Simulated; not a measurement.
## Effect of uniaxial strain ε_zz = +2.00 % on TlBr

Consider TlBr in the CsCl type structure (space group Pm-3m, No. 221; a = 3.915 Å). Axes: x, y, z lie along the cube axes.

One thing is altered: uniaxial strain ε_zz = +2.00 %, all other strain components held at zero; the atoms relax in the strained cell.

Method: PBEsol, PAW, 420 eV (spin-orbit coupling left out). k-mesh 9×9×9 (Γ-centred); smearing 0.05 eV (Fermi–Dirac).

| quantity | base | changed | shift |
|---|---|---|---|
| volume per atom | 29.99 Å³ | 30.59 Å³ | +0.60 Å³ |
| space group | Pm-3m (No. 221) | P4/mmm (No. 123) | – |
| shortest interatomic distance | 3.390 Å | 3.413 Å | +0.023 Å |
| energy relative to the base (free energy F) | 0 meV/atom | +1.6 meV/atom | +1.6 meV/atom |
| pressure (mean of the normal stresses, compression positive) | 0.00 GPa | -0.51 GPa | -0.51 GPa |
| band gap | 1.59 eV | 1.56 eV | -0.023 eV |
| gap character | – | indirect, Z → X | – |
| smallest direct gap | 1.59 eV | 1.63 eV | +0.04 eV |
| electron mass | 0.14 mₑ along k, 0.20 mₑ across (at X) | 0.14 mₑ along k, 0.21 mₑ across (at X) | – |
| hole mass | 0.20 mₑ along k, 0.43 mₑ across (at X) | 0.21 mₑ along k, 0.45 mₑ across (at Z) | – |
| valley order (the lowest conduction-band minima on the path, energy above the VBM, named in the base's zone) | X along ⟨100⟩ 1.59 eV; R along ⟨111⟩ 1.81 eV | X along [010] 1.56 eV; X along [001] 1.69 eV; R along [111] 1.82 eV | – |
| stress (xx, yy, zz, yz, xz, xy; compression positive) | – | (-0.35, -0.35, -0.83, 0.00, 0.00, 0.00) GPa | – |

Spin-orbit coupling, missing from the scalar runs, can matter with Tl. Masses are band curvatures over ±0.01 Å⁻¹ around the edge. Along k means along the line from Γ to the band edge. Stability against distortions was not tested. Labels are those of the standard path for the cell's own space group.
